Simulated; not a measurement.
Starting geometry of a relaxation of a model of amorphous Si$_{24}$O$_{47}$F$_{2}$, as a machine-learned potential (CHGNet) left it. It is a model cell: composition and starting density were chosen by hand, and all elements were melted together.

```xyz
73
Lattice="10.4067 0.0000 0.0000 0.0000 10.4067 0.0000 0.0000 0.0000 10.4067" Properties=species:S:1:pos:R:3 pbc="T T T"
Si     7.3617     4.3147     8.1152
Si     3.3668     6.9936     0.9103
Si     3.7449     1.6458     0.7193
Si    10.2054     3.2602     8.1752
Si     0.7926     8.2119     9.7239
Si    10.3869     0.8511     6.1659
Si     8.8695     7.0186     3.8305
Si     6.8860     1.9409     3.6692
Si     6.0627     6.8489     9.5626
Si     2.0091     4.4900     6.7154
Si     7.8023     9.7062     5.3205
Si     4.1989     5.8949     5.3892
Si     1.4127     6.7723     4.9916
Si     8.7129     7.6018     0.8469
Si     1.6946     2.4263     4.4557
Si     9.4610    10.3984     0.4947
Si     6.9456     4.7053     4.9696
Si     6.6120     0.8560     0.8522
Si     2.3758     4.0551     1.8880
Si     4.5607     9.5558     2.2052
Si     4.2791     0.8867     4.4808
Si     0.8833     2.1488     0.3021
Si     5.2324     8.4542     6.9162
Si     2.0624     9.0450     6.9848
O      4.6265     6.6228    10.3275
O      0.0967     6.9112     4.0355
O      8.9815     4.3351     8.2826
O      1.0096     5.6230     6.0837
O      5.2790     2.0267     3.9313
O      1.2449     4.0544     8.0922
O      3.7175     9.1163     7.1697
O      2.7769     1.2771     4.0877
O      1.6978     8.2441     5.6141
O      2.1194     3.1132     5.8620
O      8.6524     6.7429     2.2296
O      7.1273     1.8379     2.0637
O      2.9039     6.2789     4.4276
O      6.9627     4.5187     6.5752
O      0.1271     9.7202     9.8352
O      4.0056     8.0493     1.9923
O      6.0209     9.8525     1.5034
O      3.5400     0.2701     1.5910
O      4.6296     9.8316     3.8306
O     10.2595     2.3330     9.4891
O      6.4882     9.3363     6.2691
O      2.8109     5.6100     1.6114
O      8.2567     8.4414     4.3794
O      2.3795     1.6346    10.1957
O      0.3324     1.5275     4.6856
O      2.1085     7.7813     0.2079
O      0.0187     1.1024     1.2575
O      4.9818     7.2210     5.8889
O      7.4409     0.6004     4.4037
O      7.9840     0.5745    10.3797
O      5.7888     7.8966     8.3449
O      1.3096     0.1023     6.8191
O      5.2826     1.5423     0.1088
O      8.0162     5.8649     4.5959
O      1.7794     3.6599     3.3759
O      9.0049     9.1216     1.4115
O      7.4755     3.3437     4.2368
O      3.6532     3.0671     1.5520
O      9.1469    10.1831     6.1468
O      9.9572     7.2177    10.2140
O      6.5843     5.3967     9.0313
O      3.5399     5.1173     6.7125
O      1.1146     3.6377     0.9364
O      1.3564     8.1730     8.1890
O      9.9283     2.1808     6.9954
O      5.3650     5.0425     4.6000
O      7.2736     7.4331     0.0882
F      6.8499     2.8559     8.5463
F      4.4562     0.9044     6.0740
```

The numbers are results of PBE, scalar-relativistic without spin-orbit coupling (plane waves to 420 eV, PAW), not measurements. Sampling: the zone centre alone; Fermi-Dirac width 0.02 eV; no spin polarisation. The cell may change its volume, not its shape.

Neighbours within Si-Si 2.60 Å, Si-O 1.90 Å, Si-F 2.02 Å, O-O 1.58 Å, O-F 1.48 Å, F-F 1.37 Å count as bonded. Two cations that share two anions don't count as bonded, nor two that share one unless they lie closer than Si-Si 2.38 Å.

What does the relaxation do?

The energy falls by 6 meV/atom in 13 steps, and the largest force component goes from 0.52 to 0.008 eV/Å. Self-consistency was reached. The volume changes by -4.4 %, to 1077.2 Å³ (the energy change holds a step of up to some meV/atom where a fresh plane-wave basis is taken at the new cell). Stress components of up to 3.0 GPa stay. Mean coordination at one set of cut-offs (metal atoms count anions alone where O, N, F or Cl are present): Si 4.00 to 4.00, O 2.00 to 2.00, F 1.00 to 1.00.

Which 6 atoms move most, and how (Å, apart from the cell's own change and a common shift)?


| atom | dx | dy | dz |
|---|---|---|---|
| O65 | -0.07 | 0.27 | -0.39 |
| O38 | 0.02 | -0.40 | -0.07 |
| F72 | -0.09 | 0.19 | 0.33 |
| O55 | -0.06 | 0.34 | 0.12 |
| F73 | 0.23 | 0.23 | 0.00 |
| O57 | -0.05 | -0.25 | -0.14 |
